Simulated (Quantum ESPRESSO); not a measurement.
Quantum ESPRESSO run on Na2MoO4 (Fd-3m, 14 atoms in the cell): self-consistent single point.

Level of theory: LDA (PZ), GBRV 1.5 ultrasoft (LDA) pseudopotentials (plane waves; Quantum ESPRESSO).

The change in words: lattice scaled by 1.03; ecutwfc: 40 Ry → 24 Ry; ecutrho: 320 Ry → 192 Ry. Reference geometry:
```
Na2MoO4
1.0
    0.00000     4.55444     4.55444
    4.55444     0.00000     4.55444
    4.55444     4.55444     0.00000
O Mo Na
8 2 4
Direct
  0.88771   0.88771   0.88771
  0.91313   0.36229   0.36229
  0.88771   0.88771   0.33687
  0.36229   0.91313   0.36229
  0.33687   0.88771   0.88771
  0.36229   0.36229   0.36229
  0.88771   0.33687   0.88771
  0.36229   0.36229   0.91313
  0.00000   0.00000   0.00000
  0.25000   0.25000   0.25000
  0.62500   0.62500   0.62500
  0.12500   0.62500   0.62500
  0.62500   0.62500   0.12500
  0.62500   0.12500   0.62500
```

Reference input (self-consistent single point, DFT, LDA (PZ), plane waves, GBRV 1.5 ultrasoft (LDA) pseudopotentials): ecutwfc = 40 Ry; ecutrho = 320 Ry; occupations = smearing; smearing = fermi-dirac; degauss = 0.0036749 Ry; potentials = {O: o_lda_v1.2.uspp.F.UPF, Mo: mo_lda_v1.uspp.F.UPF, Na: na_lda_v1.5.uspp.F.UPF}; K_POINTS = automatic 4 4 4 1 1 1; conv_thr = 1e-10 Ry; mixing_beta = 0.4. This run's input differs from it in these lines:

```diff
@@ -11,7 +11,7 @@
    ibrav = 0
-   celldm(1) = 12.1716330263
+   celldm(1) = 12.5367814826
    nat = 14
    ntyp = 3
-   ecutwfc = 40
-   ecutrho = 320
+   ecutwfc = 24
+   ecutrho = 192
    occupations = 'smearing'
```

Output (repeated stretches shortened):

```
     Self-consistent Calculation

     iteration #  1     ecut=    24.00 Ry     beta= 0.40

---- Real-time Memory Report at c_bands before calling an iterative solver
           250 MiB given to the printing process from OS
            85 MiB allocation reported by mallinfo(arena+hblkhd)
------------------

     negative rho (up, down):  9.120E-04 0.000E+00

     total energy              =    -916.09122210 Ry
     estimated scf accuracy    <       4.72124721 Ry

     iteration #  2     ecut=    24.00 Ry     beta= 0.40

---- Real-time Memory Report at c_bands before calling an iterative solver
   [... lines left out ...]
           309 MiB given to the printing process from OS
           114 MiB allocation reported by mallinfo(arena+hblkhd)
------------------

     negative rho (up, down):  9.010E-04 0.000E+00

     total energy              =    -917.75129811 Ry
     estimated scf accuracy    <          5.3E-10 Ry

     iteration # 12     ecut=    24.00 Ry     beta= 0.40

---- Real-time Memory Report at c_bands before calling an iterative solver
           309 MiB given to the printing process from OS
           114 MiB allocation reported by mallinfo(arena+hblkhd)
------------------

     negative rho (up, down):  9.007E-04 0.000E+00
     End of self-consistent calculation

     the Fermi energy is     4.1973 ev

!    total energy              =    -917.75129337 Ry
     estimated scf accuracy    <          6.9E-11 Ry
     smearing contrib. (-TS)   =      -0.00000000 Ry
     internal energy E=F+TS    =    -917.75129337 Ry

     convergence has been achieved in  12 iterations

     negative rho (up, down):  9.007E-04 0.000E+00

     Forces acting on atoms (cartesian axes, Ry/au):

     atom    1 type  1   force =     0.03949968    0.03949968    0.03949968
     atom    2 type  1   force =    -0.03949968    0.03949968    0.03949968
     atom    3 type  1   force =    -0.03949968   -0.03949968    0.03949968
     atom    4 type  1   force =     0.03949968   -0.03949968    0.03949968
     atom    5 type  1   force =     0.03949968   -0.03949968   -0.03949968
   [... lines left out ...]
     Total force =     0.193508     Total SCF correction =     0.000028
   [... lines left out ...]

     negative rho (up, down):  9.007E-04 0.000E+00
          total   stress  (Ry/bohr**3)                   (kbar)     P=     -645.85
  -0.00439038   0.00000000  -0.00000000         -645.85        0.00       -0.00
   0.00000000  -0.00439038   0.00000000            0.00     -645.85        0.00
   0.00000000  -0.00000000  -0.00439038            0.00       -0.00     -645.85

   JOB DONE.
```

The run converged in 12 iterations. Against the reference run the free energy rises by 978 meV/atom, the pressure goes from -3.18 to -64.58 GPa, the largest force goes from 0.059 to 1.759 eV/Å and the gap on the mesh goes from 4.484 to 3.940 eV. Most of the change in energy and pressure is an artefact of the 24 Ry cutoff, which is too low for these potentials (incomplete basis, Pulay stress), and isn't the material's response to the stretch.

The starting cell comes from a database of published, mostly measured structures (it also holds non-ambient and calculated ones), without a prior relaxation at this level. For this run, on top of that: lattice scaled by 1.03. Forces in this geometry exceed 1 eV/Å. The shifted mesh does not hold Γ, so a gap read on it misses any band edge there.

Cost on one core of a shared machine: roughly 2 min.
